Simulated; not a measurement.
## CO on the 1x1 (111) surface of ScAl3 (cut with top plane 3 Al + Sc), one in a 1x1 cell, started at the site 'top Al'

Host crystal: ScAl3, a metal or without a clear band gap (PBE).

Computed with PBE (plane waves to 420 eV, PAW).

Model: 18-atom slab, 7.4 Å thick at the start under the adsorbate (thin: gaps and levels are the slab's own), 6x6x1 mesh, Fermi-Dirac 0.1 eV, dipole correction, 8 atoms held, the rest relaxed; held to the start's symmetry, so lower structures may exist; no spin, no spin-orbit, no U, no dispersion correction. At the end it is bonded to Al. In PBE this state lies 0.57 eV over the lowest of the starts that converged ('hollow Al-Al-Sc over Al at depth 4.9 Å').

| Property | Value |
|---|---|
| adsorption energy against CO(g) | -0.49 eV |
| work function of the top face | 4.62 eV |
| change of the work function | 0.38 eV |
| change of the step from the bottom to the top vacuum level, against the clean slab | 0.39 eV |
| energy released by relaxation | 0.42 eV |
| height of the binding atom over the mean of the host atoms within 0.3 Å of the top one | 1.950 Å |
| nearest host atoms of the binding atom | Al at 2.00 Å, Al at 3.13 Å, Al at 3.13 Å |
| largest move of a host atom | 0.07 Å |
| caution | the clean host was not checked against rearrangement in a larger or rattled cell |
| note | in the relaxation the adsorbate left its starting site by 0.6 Å |
| cost | very roughly 4 core-minutes |

A negative adsorption energy means that the adsorbate is more stable on the surface than in its reference.
